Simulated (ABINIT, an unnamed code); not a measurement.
An unnamed-code input for a self-consistent single point of ZrN (P6_3/mmc, 4 atoms in the cell) (DFT, LDA (PW92), plane waves, PAW files made with PBE):

Unnamed-code input:
```yaml
# ZrN
crystal:
  lattice:
    - [3.216630, 0.000000, 0.000000]
    - [-1.608315, 2.785683, 0.000000]
    - [0.000000, 0.000000, 5.709400]
  atoms:
    - { symbol: Zr, position: [0.000000, 0.000000, 0.000000] }
    - { symbol: Zr, position: [0.000000, 0.000000, 0.500000] }
    - { symbol: N, position: [0.666667, 0.333333, 0.750000] }
    - { symbol: N, position: [0.333333, 0.666667, 0.250000] }
kpoints:
  mp_grid: { grid: [10, 10, 5] }
hamiltonian:
  xc: lda
  pseudopotentials: { paw: { folder: ./paw }, kind: paw }
scf:
  occupations: { method: fermi_dirac, width: 0.1 }
output:
  forces: true
  eigenvalues: true
  stress: true
```

Question: Write the same calculation as an input for ABINIT.

Answer: This is the input that was run; spellings and numerical settings could be chosen otherwise.

```
# ZrN, JTH v2.0 LDA PAW
pp_dirpath "./"
pseudos "Zr.LDA_PW-JTH.xml, N.LDA_PW-JTH.xml"
acell 3*1.0 Angstrom
rprim
         3.2166298299    0.0000000395    0.0000000000
        -1.6083149491    2.7856831276    0.0000000000
         0.0000000000    0.0000000000    5.7094000000
natom 4
ntypat 2
znucl 40 7
typat 1 1 2 2
xred
         0.0000000000    0.0000000000    0.0000000000
         0.0000000000    0.0000000000    0.5000000000
         0.6666666667    0.3333333333    0.7500000000
         0.3333333333    0.6666666667    0.2500000000
ecut 707 eV
pawecutdg 1415 eV
occopt 3
tsmear 0.1 eV
nband 23
kptopt 1
ngkpt 10 10 5
nshiftk 1
shiftk 0 0 0
nstep 50
toldfe 1.0e-09
prtwf 0
prtden 0
prtvol 1
enunit 2
```

Basis settings and potentials, where a program has them, do not carry over. This input uses DFT, LDA (PW92), plane waves, PAW (JTH v2.0 LDA PAW). LDA parametrisations can differ slightly between programs.

The starting cell comes from a database of computed structures (which also holds hypothetical and non-ambient phases and stackings), without a prior relaxation at this level.
